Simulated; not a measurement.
# Mg2Sn under a change: biaxial strain −4.39 %, plane normal [111], relaxed out of plane

Take Mg2Sn (space group Fm-3m, No. 225; a = 6.7467 Å; relaxed with 0.1 eV smearing) as the base. Axes: x, y, z lie along the cube axes.

Perturbation: biaxial strain −4.39 %, plane normal [111], relaxed out of plane (Cartesian); in-plane vectors clamped, the third vector and the atoms free.

All numbers come from PBEsol, without spin-orbit coupling, earlier PAW set. Settings: 15×15×15 k-points, 0.1 eV Fermi–Dirac smearing.

| quantity | base | changed | shift |
|---|---|---|---|
| volume per atom | 25.59 Å³ | 23.99 Å³ | -1.60 Å³ |
| space group | Fm-3m (No. 225) | R-3m (No. 166) | – |
| energy relative to the base (free energy F) | 0 meV/atom | +33 meV/atom | +33 meV/atom |
| pressure (mean of the normal stresses, compression positive) | 0.0 GPa | 3.3 GPa | +3.3 GPa |
| band gap | zero | zero | – |
| out-of-plane strain | – | +2.53 % | – |
| ratio −ε⊥/ε∥ | – | 0.58 | – |

No phonon test of stability was made.
